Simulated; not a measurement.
AlB2-type AlB2, treated with HSE06 (plane waves, PAW).

Settings: plane-wave cutoff 460 eV, 12×12×8 k mesh (along the axes of the cell as run), Fermi–Dirac smearing 0.05 eV, scalar-relativistic PAW data made under PBE.

Computed at the level's own relaxed cell.

Task: Give the computed equilibrium lattice constant a and lattice parameter c.

Result: 
- equilibrium lattice constant a: 2.992 Å
- lattice parameter c: 3.274 Å

Measured, for comparison: lattice constant a 3.006 Å, lattice parameter c 3.255 Å (300 K, not corrected to a static lattice, Al-deficient sample, Al0.89B2; as tabulated in Loa et al. (2002), arXiv:cond-mat/0206051). Computed (rounded) less measured: lattice constant a -0.5 %, lattice parameter c +0.6 %. A static lattice is as a rule a little smaller and stiffer than an uncorrected measurement, which narrows the difference in the lattice constant a and would widen misses of the other sign.
